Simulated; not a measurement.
O on the 1x1 (0001) surface of beta Si3N4 (cut with top plane 4 N + 3 Si), one in a 1x1 cell, energies for each (50.9 Å²). Energies are against ½ O2(g), without zero-point or thermal terms; each row is named by its start (#2, #3: further inequivalent places of a kind).

Host crystal: beta Si3N4, with a band gap (PBE, scalar-relativistic without spin-orbit coupling).

All values below come from PBE (plane waves to 420 eV, PAW).

Set-up: 43 atoms, 7.8 Å thick at the start under the adsorbate (thin: gaps and levels are the slab's own); mesh 3x3x1; 0.01 eV smearing; dipole correction on; 21 atoms held, the rest relaxed; each run with such symmetry as its start has; spin-polarised, no spin-orbit, no U, no dispersion correction.

A negative adsorption energy means that the adsorbate is more stable on the surface than in its reference. Starts that drift may end in the same place. The two starts without drift lie on a threefold axis, where symmetry held the O atom, so they needn't be minima. In the row top N #2, the N atom at 1.61 Å is a stretched contact that isn't counted as a bond. Heights count from the host atoms within 0.3 Å of the top one. Moments of ungapped slabs depend on the mesh.

| starting site | E_ads (eV) | height (Å) | nearest host atom (Å) | bonded to | change of the vacuum step (eV) | lateral drift (Å) | moment (μB) |
|---|---|---|---|---|---|---|---|
| top N (the adsorbate paired with a surface N atom) | 1.96 | 1.39 | N 1.56 | N | 0.72 | 0.0 | 0.0 |
| top N #2 (the adsorbate paired with a surface N atom) | -0.93 | 0.78 | N 1.61 | Si | 0.37 | 1.1 | 0.0 |
| top Si | -0.54 | 1.18 | Si 1.63 | Si | 1.04 | 1.4 | 1.8 |
| over Si at depth 1.6 Å (the adsorbate paired with a surface N atom) | -0.57 | 0.74 | N 1.48 | N + Si | 0.12 | 1.1 | 0.0 |
| over N at depth 1.7 Å (the adsorbate paired with a surface N atom) | 2.41 | 0.05 | N 1.52 | N | 0.41 | 0.0 | 0.0 |
| hollow beside Si | -0.54 | 1.18 | Si 1.63 | Si | 1.05 | 0.9 | 1.8 |
| hollow N-N-Si-Si | -0.54 | 1.18 | Si 1.63 | Si | 1.05 | 1.8 | 1.8 |
